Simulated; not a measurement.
An ideal cubic perovskite cell is held by its symmetry; such compounds can tilt or shift off centre at room temperature. The starting structures come from a database of crystals and need not be the phases stable at ambient conditions.

Consider the following.

```
CELL_PARAMETERS angstrom
      4.18268     0.00000     0.00000
      0.00000     4.18268     0.00000
      0.00000     0.00000     4.18268
ATOMIC_POSITIONS crystal
  K  0.50000 0.50000 0.50000
  Mn 0.00000 0.00000 0.00000
  F  0.50000 0.00000 0.00000
  F  0.00000 0.50000 0.00000
  F  0.00000 0.00000 0.50000
```

Space group of this cell: Pm-3m, cubic perovskite. The cell is taken as given; by PBEsol+U its mean pressure is 1.4 GPa.

Signs of the converged moments (0: under 0.4 μB), in the order of the atoms: 0 + 0 0 0.

All runs by the program, plane waves and PAW, couplings at constrained moments in the imposed ferromagnetic order; the base is PBEsol+U (Mn 3.9 eV), and U stays unless a row says otherwise.

J is given for unit vectors with both (i,j) and (j,i) in the sum; positive is ferromagnetic.

| run | moment of Mn2 (μB, in a sphere of 0.41 times the shortest bond) | J to Mn2 at 4.18 Å in the base (meV) |
|---|---|---|
| base (gap) | 4.20 | -2.0 |
| LDA in place of PBEsol (gap) | 4.19 | [?] |
| PBE in place of PBEsol (gap) | 4.21 | -2.0 |
| PBE without U in place of PBEsol+U (gap) | [?] | [?] |
| U_eff moved by +1 eV (gap) | 4.21 | -1.3 |
| U_eff moved by -1 eV (gap) | 4.19 | -2.8 |
| lattice scaled by 0.98 (gap) | 4.15 | -3.0 |
| lattice scaled by 1.02 (gap) | 4.25 | -1.2 |

Q: What belongs in the gaps?

A: 
- LDA in place of PBEsol (gap), J to Mn2 at 4.18 Å in the base (meV): -3.1
- PBE without U in place of PBEsol+U (gap), moment of Mn2 (μB, in a sphere of 0.41 times the shortest bond): 4.16
- PBE without U in place of PBEsol+U (gap), J to Mn2 at 4.18 Å in the base (meV): -7.3
